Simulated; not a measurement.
**A self-consistent single point of a (001) slab of CsPbCl3 (cut from a parent of space group no. 221; 10 atoms in the cell) with the unnamed code**

Level of theory: PBEsol, PAW files made with PBE (plane waves; the unnamed code).

Input:

Unnamed-code input:
```yaml
crystal:
  lattice:
    - [5.679840, 0.000000, 0.000000]
    - [0.000000, 5.679840, 0.000000]
    - [0.000000, 0.000000, 20.519700]
  atoms:
    - { symbol: Cs, position: [-0.003381, 0.000918, 0.430559] }
    - { symbol: Cs, position: [-0.002373, 0.000491, 0.707669] }
    - { symbol: Pb, position: [0.499843, 0.502822, 0.293038] }
    - { symbol: Pb, position: [0.498947, 0.499503, 0.568934] }
    - { symbol: Cl, position: [0.000952, 0.500714, 0.292379] }
    - { symbol: Cl, position: [0.505499, 0.000711, 0.291241] }
    - { symbol: Cl, position: [0.493914, 0.498997, 0.430180] }
    - { symbol: Cl, position: [-0.000746, 0.495774, 0.570687] }
    - { symbol: Cl, position: [0.506423, 0.005181, 0.569568] }
    - { symbol: Cl, position: [0.500921, 0.494889, 0.707347] }
basis:
  ecutwfc: 420.0 eV
kpoints:
  mp_grid: { grid: [3, 3, 1] }
hamiltonian:
  xc: pbesol
  pseudopotentials: { paw: { folder: ./paw }, kind: paw }
scf:
  occupations: { method: cold, width: 0.1 eV }
output:
  forces: true
  eigenvalues: true
  stress: true
```

The program printed (abridged):

```
WARN dft: RAYON_NUM_THREADS=1 ignored (pool sized by the plan → 1); use --threads N
Pseudopotentials: kind: paw
Pseudopotential: Cs, paw, valence charge 9
Pseudopotential: Pb, paw, valence charge 14
Pseudopotential: Cl, paw, valence charge 7
Crystal: 10 atoms, lattice volume = 661.977 Å³
Basis set: ecut = 420 eV, 13009 PW (Γ), exchange–correlation on 80×80×288 points (8 copies of the dense FFT grid, shifted against one another)
Bands: 54, of which v1, the nominal top of the filled ones, is band 44 counted from 1 (43 counted from 0)
Symmetry: 1 space group operations
Space group: P1 (ITA 1), of the structure as read, at distance tolerance 8.7e-5 Å
k-points: 5 of 9 (time reversal used)
PAW frozen core: Cs, regenerated for the run's functional, and the local potential with it
PAW frozen core: Pb, regenerated for the run's functional, and the local potential with it
PAW frozen core: Cl, regenerated for the run's functional, and the local potential with it
Initial density: superposition of atomic densities (neutral atoms: chi_scale 0, normalization atom)
Initial wavefunctions: pseudopotential atomic-orbital guess
Eigensolver: davidson
Functional: x = pbesol(κ = 0.804, μ = 0.12345679012345678), c = pbesol(β = 0.046)
SCF iter   1: F=—  HF=-41067.459228 eV  |F-HF|=—  |Δ(HF+E_count)|=         —  Δρ=1.89e-2  dr2=6.27e0  ethr=3.10e-3  ⟨swp⟩=13.8  Hψ=1569  notcnv=0
all-band conjugate gradients solve this SCF's bands
preconditioner: auto → Resta (q_TF=auto, 1.949 Å⁻¹)
SCF iter   2: F=—  HF=-41065.390826 eV  |F-HF|=—  |Δ(HF+E_count)|=    2.07e0  S|Δr|=    0.00e0  Δρ=7.04e-3  dr2=4.92e-1  ethr=3.10e-3  ⟨swp⟩=3.4  Hψ=523  notcnv=0  defer=22
SCF iter   3: F=—  HF=-41065.297632 eV  |F-HF|=—  |Δ(HF+E_count)|=   9.32e-2  S|Δr|=    0.00e0  Δρ=3.19e-3  dr2=8.59e-2  ethr=5.59e-4  ⟨swp⟩=3.6  Hψ=442  notcnv=0  defer=22
SCF iter   4: F=—  HF=-41065.300011 eV  |F-HF|=—  |Δ(HF+E_count)|=   2.38e-3  S|Δr|=    0.00e0  Δρ=5.06e-4  dr2=2.68e-3  ethr=9.76e-5  ⟨swp⟩=2.2  Hψ=409  notcnv=0  defer=22
SCF iter   5: F=—  HF=-41065.300589 eV  |F-HF|=—  |Δ(HF+E_count)|=   5.78e-4  S|Δr|=    0.00e0  Δρ=2.00e-4  dr2=3.76e-4  ethr=3.04e-6  ⟨swp⟩=2.2  Hψ=509  notcnv=0  defer=22
SCF iter   6: F=—  HF=-41065.300736 eV  |F-HF|=—  |Δ(HF+E_count)|=   1.47e-4  S|Δr|=    0.00e0  Δρ=5.71e-5  dr2=3.27e-5  ethr=4.27e-7  ⟨swp⟩=2.0  Hψ=384  notcnv=0  defer=22
SCF iter   7: F=—  HF=-41065.300795 eV  |F-HF|=—  |Δ(HF+E_count)|=   5.95e-5  S|Δr|=    0.00e0  Δρ=1.46e-5  dr2=2.35e-6  ethr=3.71e-8  ⟨swp⟩=2.0  Hψ=458  notcnv=0  defer=22
SCF iter   8: F=—  HF=-41065.300796 eV  |F-HF|=—  |Δ(HF+E_count)|=   8.10e-7  S|Δr|=    0.00e0  Δρ=5.52e-6  dr2=2.27e-7  ethr=2.67e-9  ⟨swp⟩=2.0  Hψ=458  notcnv=0  defer=22
SCF iter   9: F=-41065.300796 eV  HF=-41065.300796 eV  |F-HF|=1.20e-8  |Δ(HF+E_count)|=   1.74e-7  S|Δr|=    0.00e0  Δρ=1.64e-6  dr2=3.21e-8  ethr=1.14e-10  ⟨swp⟩=19.8  Hψ=1768  notcnv=0
SCF 1 converged in 9 iterations: F = -41065.300796 eV  dr2 = 3.21e-8
SCF converged after 9 iterations
Stability not checked (fill_not_monotonic)
Free energy (F): -41065.300796 eV
Harris-Foulkes:  -41065.300796 eV  (|F-HF|=1.20e-8)
Internal energy: -41065.300796 eV  (E = F + TS)
E sigma→0 (E₀):  -41065.300796 eV
Fermi energy:    0.554160 eV
Step filling:    the computed levels leave a gap of 3.4305 eV = 34.3 smearing widths
--- Per-component energies (eV) ---
  E_band       = -813.448111
  E_kinetic    = 1779.854404
  E_local      = -21197.399199  (includes V_loc(G=0)·N_el)
  E_nonlocal   = 851.879215
  E_hartree    = 9781.490765
  E_xc         = -1401.964024
  E_vxc        = -1245.169811  (∫ρ·V_xc dr)
  E_paw        = -34283.420024  (= ΣΔE_a)
  E_vpaw       = -565.601975  (= ΣTr[D̂ρ^β])
  E_aug_tail   = 0.000647  (compensation charges beyond the density's cutoff)
  E_ewald      = 3403.374159
  E_core_change = 0.883262  (= ΣΔE_core)
  E_smearing   = 0.000000  (= −TS)
  E_closure    = 0.000000  (closes the sum)
  Σ components = -41065.300796   (vs F -41065.300796, Δ=0.00e0)
--- Forces (eV/Å), atoms counted from 1 ---
  atom   1  Cs    -0.00095089     0.00568231    -0.13672099
  atom   2  Cs    -0.00995333     0.01337864    -0.42468699
  atom   3  Pb     0.00331596    -0.01741703     0.30404532
  atom   4  Pb     0.01950216     0.03164587     0.43020455
  atom   5  Cl    -0.00467161     0.00527423     0.17879301
  atom   6  Cl    -0.01198898     0.00212782     0.18467642
  atom   7  Cl     0.01322837     0.00777948    -0.54400496
  atom   8  Cl     0.00303624     0.01183997     0.02108382
  atom   9  Cl    -0.01010545    -0.06498555     0.02623471
  atom  10  Cl    -0.00141539     0.00467528    -0.03952344
  max |Σ_I F_I| component: 1.01e-4 eV/Å
--- Stress (GPa, compression-positive) ---
       -0.864763       0.000753       0.002105
        0.000753      -0.869534       0.016752
        0.002105       0.016752      -0.781536
  P = ⅓ Tr σ = -0.8386 GPa (-8.386 kbar)
  The stress holds the Pulay correction. Without it, at fixed plane waves, as pw.x and ABINIT print it: P = -0.8425 GPa
--- Band table (eV; the first three rows and the last of 5) ---
  k-point 0: bands = ["-21.8772", "-21.1741", "-16.7754", "-16.7339", "-16.6689", "-16.6389", "-16.6386", "-16.6025", "-16.5635", "-16.4594", "-16.4523", "-16.4519", "-14.8569", "-14.5545", "-14.1858", "-14.1638", "-13.8897", "-13.7690", "-8.6702", [...]
  k-point 1: bands = ["-21.8762", "-21.1729", "-16.7689", "-16.6877", "-16.6394", "-16.6389", "-16.6363", "-16.5643", "-16.5632", "-16.4604", "-16.4530", "-16.4521", "-14.7547", "-14.5253", "-14.3417", "-14.1544", "-13.9292", "-13.9005", "-8.6710", [...]
  k-point 2: bands = ["-21.8762", "-21.1729", "-16.7686", "-16.6877", "-16.6397", "-16.6386", "-16.6372", "-16.5643", "-16.5624", "-16.4603", "-16.4531", "-16.4520", "-14.7539", "-14.5242", "-14.3422", "-14.1564", "-13.9286", "-13.9013", "-8.6706", [...]
  k-point 4: bands = ["-21.8753", "-21.1718", "-16.7488", "-16.6518", "-16.6397", "-16.6394", "-16.5651", "-16.5630", "-16.5615", "-16.4613", "-16.4532", "-16.4529", "-14.6846", "-14.5082", "-14.4554", "-14.1433", "-14.0334", "-13.9325", "-8.6725", [...]
```

The run converged in 9 iterations.

The starting cell comes from a database of computed structures (which also holds hypothetical and non-ambient phases and stackings), without a prior relaxation at this level. The slab is cut from that crystal, and its faces are unrelaxed. Its atoms were displaced at random. The printed gap is that of the 3×3×1 mesh, which misses the zone corner (½, ½, 0), where the band edges of cubic CsPbCl3 fall in such a slab, so it is wider than the slab's true gap at this level. Spin-orbit coupling is off, which widens the gap of a lead halide further. Spin polarisation is off, though cut faces can carry moments; a gap of a slab can lie between surface states. The two faces of this cut differ, and no dipole correction was used.
